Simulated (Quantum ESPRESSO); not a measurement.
# Quantum ESPRESSO run on In₂Au (Fm-3m, 3 atoms in the cell): self-consistent single point

Method of the run: PBEsol, PseudoDojo standard norm-conserving (PBESOL) pseudopotentials (plane waves; Quantum ESPRESSO 7.5).

This input was run:

```fortran
&CONTROL
   calculation = 'scf',
   prefix = 'scf',
   outdir = './tmp',
   pseudo_dir = './',
   tprnfor = .true.,
   tstress = .true.,
/
&SYSTEM
   ibrav = 2,
   celldm(1) = 12.2869992623,
   nat = 3,
   ntyp = 2,
   ecutwfc = 80,
   occupations = 'smearing',
   smearing = 'gaussian',
   degauss = 0.0073499,
/
&ELECTRONS
   conv_thr = 1e-10,
/
ATOMIC_SPECIES
Au   196.9666  Au.upf
In   114.8180  In.upf
ATOMIC_POSITIONS {crystal}
Au    0.0000000000    0.0000000000    0.0000000000
In    0.2500000000    0.2500000000    0.2500000000
In    0.7500000000    0.7500000000    0.7500000000
K_POINTS {automatic}
7 7 7  0 0 0
```

Output, abridged:

```
     G-vector sticks info
     --------------------
     sticks:   dense  smooth     PW     G-vecs:    dense   smooth      PW
     Sum        1663    1663    475                44735    44735    6855

     bravais-lattice index     =            2
     lattice parameter (alat)  =      12.2870  a.u.
     unit-cell volume          =     463.7431 (a.u.)^3
     number of atoms/cell      =            3
     number of atomic types    =            2
     number of electrons       =        45.00
     number of Kohn-Sham states=           28
     kinetic-energy cutoff     =      80.0000  Ry
     charge density cutoff     =     320.0000  Ry
     scf convergence threshold =      1.0E-10
     mixing beta               =       0.7000
     number of iterations used =            8  plain     mixing
     Exchange-correlation= PBESOL
                           (   1   4  10   8   0   0   0)

     crystal axes: (cart. coord. in units of alat)
               a(1) = (  -0.500000   0.000000   0.500000 )
               a(2) = (   0.000000   0.500000   0.500000 )
               a(3) = (  -0.500000   0.500000   0.000000 )

     reciprocal axes: (cart. coord. in units 2 pi/alat)
               b(1) = ( -1.000000 -1.000000  1.000000 )
               b(2) = (  1.000000  1.000000  1.000000 )
               b(3) = ( -1.000000  1.000000 -1.000000 )

     ./Au.upf
     Pseudo is Norm-conserving + core correction, Zval = 19.0
     Using radial grid of 1340 points,  7 beta functions with:

     ./In.upf
     Pseudo is Norm-conserving + core correction, Zval = 13.0
     Using radial grid of 1940 points,  6 beta functions with:

     atomic species   valence    mass     pseudopotential
     Au               19.00   196.96660     Au( 1.00)
     In               13.00   114.81800     In( 1.00)

     48 Sym. Ops., with inversion, found

   Cartesian axes

     site n.     atom                  positions (alat units)
         1        Au     tau(   1) = (   0.0000000   0.0000000   0.0000000  )
         2        In     tau(   2) = (  -0.2500000   0.2500000   0.2500000  )
         3        In     tau(   3) = (  -0.7500000   0.7500000   0.7500000  )

     number of k points=    20  Gaussian smearing, width (Ry)=  0.0073
                       cart. coord. in units 2pi/alat
        k(    1) = (   0.0000000   0.0000000   0.0000000), wk =   0.0058309
        k(    2) = (  -0.1428571   0.1428571  -0.1428571), wk =   0.0466472
        k(    3) = (  -0.2857143   0.2857143  -0.2857143), wk =   0.0466472
   [... 17 lines left out ...]

     Dense  grid:    44735 G-vectors     FFT dimensions: (  50,  50,  50)

     Initial potential from superposition of free atoms

     starting charge      44.9929, renormalised to      45.0000

     Self-consistent Calculation

     iteration #  1     ecut=    80.00 Ry     beta= 0.70
     Davidson diagonalization with overlap
     ethr =  1.00E-02,  avg # of iterations =  3.9

     Threshold (ethr) on eigenvalues was too large:
     Diagonalizing with lowered threshold

     Davidson diagonalization with overlap
     ethr =  4.25E-04,  avg # of iterations =  2.2

     total energy              =    -559.98350617 Ry
     estimated scf accuracy    <       0.21388735 Ry

     iteration #  2     ecut=    80.00 Ry     beta= 0.70
     Davidson diagonalization with overlap
     ethr =  4.75E-04,  avg # of iterations =  2.3

     total energy              =    -560.02629392 Ry
     estimated scf accuracy    <       0.32490721 Ry

     iteration #  3     ecut=    80.00 Ry     beta= 0.70
     Davidson diagonalization with overlap
     ethr =  4.75E-04,  avg # of iterations =  2.0

     total energy              =    -560.08838509 Ry
     estimated scf accuracy    <       0.00103682 Ry

   [... 5 blocks of this kind left out ...]

     iteration #  9     ecut=    80.00 Ry     beta= 0.70
     Davidson diagonalization with overlap
     ethr =  1.05E-11,  avg # of iterations =  2.5

     total energy              =    -560.08867811 Ry
     estimated scf accuracy    <          6.3E-10 Ry

     iteration # 10     ecut=    80.00 Ry     beta= 0.70
     Davidson diagonalization with overlap
     ethr =  1.39E-12,  avg # of iterations =  2.8

     End of self-consistent calculation

          k = 0.0000 0.0000 0.0000 (  5601 PWs)   bands (ev):

   -93.5663 -44.8522 -44.8522 -44.8522  -1.8396  -1.8396  -1.6859  -1.6859
    -1.6859  -1.4063  -1.4063  -1.4063  -1.2037  -1.2037   2.9943   7.4027
     7.4027   7.4027   8.2793   8.2793  13.3272  16.1511  16.1511  16.1511
    16.7916  16.7916  16.7916  17.2261

          k =-0.1429 0.1429-0.1429 (  5642 PWs)   bands (ev):

   -93.5663 -44.8523 -44.8522 -44.8522  -1.8091  -1.8091  -1.6857  -1.6714
    -1.6714  -1.4189  -1.4189  -1.4121  -1.2374  -1.2374   3.2387   7.2406
     7.4691   7.4691   8.2544   8.2544  12.7012  14.4790  15.3399  15.3399
    16.9392  17.2845  17.2845  18.0449

   [... 18 blocks of this kind left out ...]

     the Fermi energy is    13.0775 ev

!    total energy              =    -560.08867811 Ry
     estimated scf accuracy    <          1.5E-11 Ry
     smearing contrib. (-TS)   =      -0.00077463 Ry
     internal energy E=F+TS    =    -560.08790349 Ry

     The total energy is F=E-TS. E is the sum of the following terms:
     one-electron contribution =    -208.35919013 Ry
     hartree contribution      =     133.20190130 Ry
     xc contribution           =    -129.63955049 Ry
     ewald contribution        =    -355.29106416 Ry

     convergence has been achieved in  10 iterations

     Forces acting on atoms (cartesian axes, Ry/au):

     atom    1 type  1   force =     0.00000000    0.00000000   -0.00000000
   [... zero for the other atoms too ...]

     Total force =     0.000000     Total SCF correction =     0.000000

          total   stress  (Ry/bohr**3)                   (kbar)     P=       16.36
   0.00011119  -0.00000000  -0.00000000           16.36       -0.00       -0.00
  -0.00000000   0.00011119   0.00000000           -0.00       16.36        0.00
  -0.00000000   0.00000000   0.00011119           -0.00        0.00       16.36

   JOB DONE.
```

The run converged in 10 iterations.

The starting cell comes from a database of published, mostly measured structures (it also holds non-ambient and calculated ones), without a prior relaxation at this level.

Cost on one core of a shared machine: roughly 50 s.
